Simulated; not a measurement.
Take BeTe in the zinc blende structure (space group F-43m, No. 216) as the base.

```
BeTe
1.0
    0.00000     2.83188     2.83188
    2.83188     0.00000     2.83188
    2.83188     2.83188     0.00000
Te Be
1 1
Direct
  0.75000   0.75000   0.75000
  0.00000   0.00000   0.00000
```

Cartesian axes are those of the cell as printed.

Level of theory: PBE (plane waves to 420 eV, PAW, no spin-orbit coupling), earlier PAW set.

Before the change:

- Valence-band top at Γ: 0.00, 0.00, 0.00 eV
- Band gap: 2.03 eV

The change: uniaxial stress, 2 GPa tension along z; all other stress components relax to zero.

Task: Predict the new valence-band top at Γ and band gap.

Result: The valence-band top at Γ (three highest levels, from the VBM) changes from 0.00, 0.00, 0.00 eV to 0.00, 0.00, -0.18 eV; the band gap falls by 0.10 eV to 1.93 eV.

With Te present, leaving out spin-orbit coupling can change the band edges. Load acts through the strain it causes; cell and atoms are relaxed under it. Beyond what the load breaks, stability against distortions was not tested.

The program is a code for electronic structure.
